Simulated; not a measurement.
A zigzag MoS2 nanoribbon, N = 5, bare edges, off equilibrium:

```xyz
15
Lattice="23.0000 0.0000 0.0000 0.0000 14.5000 0.0000 0.0000 0.0000 3.1800" Properties=species:S:1:pos:R:3 pbc="T T T"
S      5.5330     5.6933     0.0000
S      5.5330     8.8066     0.0000
Mo     6.4510     7.2500     1.5900
S      8.2870     5.6933     1.5900
S      8.2870     8.8066     1.5900
Mo     9.2050     7.2500     0.0000
S     11.0410     5.6933     0.0000
S     11.0410     8.8066     0.0000
Mo    11.9590     7.2500     1.5900
S     13.7950     5.6933     1.5900
S     13.7950     8.8066     1.5900
Mo    14.7130     7.2500     0.0000
S     16.5490     5.6933     0.0000
S     16.5490     8.8066     0.0000
Mo    17.4670     7.2500     1.5900
```
Starting moments (μB, in the order of the record's atoms S S Mo S S Mo S S Mo S S Mo S S Mo): -0.4 -0.4 -0.4 0.0 0.0 0.0 0.0 0.0 0.0 0.0 0.0 0.0 0.4 0.4 0.4.

Computed with PBE (plane waves to 420 eV, PAW). Mesh 1×1×20. Collinear spin, started with opposed moments. Isolated but for its images some 11 Å away. An idealised model, cut from the flat sheet. Values not marked SOC lack spin–orbit coupling. No Hubbard term is applied. Fermi–Dirac width 0.05 eV. The two edges differ, and the field of the images 11 Å away isn't corrected.

Problem. What forces act on the atoms (eV/Å, in the order given)?

Solution. 
```tsv
atom	Fx	Fy	Fz
S1	-0.063	0.519	0.000
S2	-0.063	-0.519	0.000
Mo3	0.001	0.000	0.000
S4	-0.057	-0.128	0.000
S5	-0.057	0.128	0.000
Mo6	0.144	0.000	0.000
S7	-0.048	-0.153	0.000
S8	-0.048	0.153	0.000
Mo9	0.083	0.000	0.000
S10	-0.007	-0.114	0.000
S11	-0.007	0.114	0.000
Mo12	-0.147	0.000	0.000
S13	0.926	0.198	0.000
S14	0.926	-0.198	0.000
Mo15	-1.582	0.000	0.000
```
